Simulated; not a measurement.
**polar orthorhombic HfO2 (1 0 0) on alpha cristobalite (0 0 1), 1 Mg on Hf sites and one O taken out at each interface (film strained to the substrate, started from cuts of the bulks and a machine-learned relaxation; slabs Si8O16 and Hf10Mg2O22, which can lie off the formulas)**

A periodic stack without vacuum, polar orthorhombic HfO2 (1 0 0) on alpha cristobalite (0 0 1), 1 Mg on Hf sites and one O taken out at each interface (film strained to the substrate, started from cuts of the bulks and a machine-learned relaxation; slabs Si8O16 and Hf10Mg2O22, which can lie off the formulas): substrate slab Si8O16, film Hf10Mg2O22, surface cells [[0, 1], [-1, 0]] and [[0, 1], [-1, 0]], film strained by -0.4 and +0.3 %, outermost planes O/O and Hf/Hf as cut, which need not be the usual terminations and can put a slab off its formula.

The start was prepared with a machine-learned potential, and the result is one local minimum, with the in-plane cell held and forces under 0.04 eV/Å; the film can end far from its bulk form.

Calculation: PBE (plane waves to 420 eV, PAW). Scalar-relativistic, without spin–orbit coupling; the runs are not spin-polarised; PBE gaps are too small against experiment. Its k-point mesh 5×5×1, Fermi–Dirac width 0.05 eV.

The interface area comes out as 25.9 Å², the period is 31.26 Å and the heights between the nearest atoms of the two slabs at the two interfaces comes out as 1.35 and 1.35 Å. The Mg–O contacts across the interfaces within 1.22 times the sum of covalent radii is 4, mean 2.09 Å, the Hf–Si contacts across the interfaces within 1.22 times the sum of covalent radii comes out as 2, mean 3.41 Å and the O–Si contacts across the interfaces within 1.22 times the sum of covalent radii is 2, mean 1.67 Å. The Mg–Si contacts across the interfaces within 1.22 times the sum of covalent radii comes out as 2, mean 2.79 Å.

```xyz
58
Lattice="5.0791 0.0067 0.2305 0.0084 5.0688 -0.4176 3.6376 -1.4733 31.6814" Properties=species:S:1:pos:R:3 pbc="T T T"
Si     0.8686     0.4507     4.5967
Si     4.4228     3.0219     1.1233
Si     3.5141     0.4973     2.9011
Si     0.9768     3.1513     6.2246
O      0.5547     1.7595     5.5062
O      2.0528     0.7866     3.5361
O      4.0195     1.8416     2.1593
O      4.5711     0.0537     4.0549
O      0.8479     3.4585     0.8977
O      1.3465     4.2767     5.1116
O      2.2837     2.8764     7.1493
O      3.4073    -0.7299     1.8048
Si     0.5469     0.9977    11.8860
Si     3.4305     3.4233     8.1619
Si     3.1479     1.0543    10.1878
Si     1.3107     3.5455    13.3209
O      0.3388     2.2234    12.9688
O      1.7020     1.4419    10.8305
O      3.6948     2.3100     9.3164
O      4.2283     0.7134    11.3522
O      4.8178     3.6920     7.3608
O      0.9937     4.7223    12.2516
O      2.8123     3.1122    13.4512
O      2.9317    -0.2467     9.2387
Hf     3.6876     0.7466    17.7128
Hf     6.1617     1.0278    19.9905
Hf     6.2100    -1.7269    17.3675
Mg     3.9912    -2.0788    15.2898
O      7.8307    -0.1661    19.7272
O      5.3360    -0.3276    18.4323
O      5.7110    -1.1048    15.4440
O      8.0100    -0.8344    16.9299
O      4.6941     1.9429    16.4544
O      7.0764     1.9119    18.1508
O      4.5056     2.0923    19.3387
Hf     3.4796     1.3025    23.4815
Hf     5.9290     1.4916    25.7384
Hf     6.0572     3.7947    22.6552
Hf     3.6220     3.6042    20.3978
O      7.6038     0.3014    25.4255
O      5.1264     0.2189    24.1123
O      5.2499    -0.2704    21.2778
O      7.7417    -0.1861    22.5911
O      4.4024     2.6128    22.2046
O      6.9888     2.5250    21.0925
O      6.8665     2.4874    24.0101
O      4.2613     2.5727    25.1224
Hf     8.1992     1.7612    29.4077
Mg     5.8000     2.1099    31.2755
Hf     5.7382     4.3507    28.4185
Hf     3.3306     4.0679    26.1425
O      7.5264     1.1354    31.2760
O      4.8762     0.8660    29.7755
O      4.9567     0.1972    26.9742
O      7.4325     0.3606    28.2658
O      4.0776     3.1872    28.0584
O      6.7056     3.0060    26.8739
O      6.6321     3.1569    29.7618
```
